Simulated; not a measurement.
A structure of monoclinic HfO2 strained to silicon (strained as in a stack) off equilibrium:

```xyz
12
Lattice="5.1572 0.0000 0.0000 0.0000 5.4700 0.0000 0.0000 -0.8853 5.0738" Properties=species:S:1:pos:R:3 pbc="T T T"
Hf     2.3575     3.6307     1.3990
Hf     2.7997     0.9540     3.6747
Hf     4.9360     3.6890     3.6747
Hf     0.2211     0.8958     1.3990
O      0.8841     4.5819     0.3405
O      4.2731     0.0028     4.7333
O      3.4627     2.7378     4.7333
O      1.6945     1.8469     0.3405
O      3.8307     4.9447     2.2791
O      1.3264    -0.3599     2.7946
O      1.2522     2.3751     2.7946
O      3.9050     2.2097     2.2791
```

All values below come from PBE (plane waves to 420 eV, PAW). Scalar-relativistic, without spin–orbit coupling. Its k-point mesh 5×5×5, Fermi–Dirac width 0.01 eV.

Q: What forces act on the atoms (eV/Å, in the order given), and what is the pressure?

A: 
```tsv
atom	Fx	Fy	Fz
Hf1	-0.004	-0.058	0.047
Hf2	0.004	0.058	-0.047
Hf3	-0.004	0.058	-0.047
Hf4	0.004	-0.058	0.047
O5	0.032	0.115	0.018
O6	-0.032	-0.115	-0.018
O7	0.032	-0.115	-0.018
O8	-0.032	0.115	0.018
O9	-0.016	-0.075	-0.065
O10	0.016	0.075	0.065
O11	-0.016	0.075	0.065
O12	0.016	-0.075	-0.065
```

Pressure: -1.53 GPa.
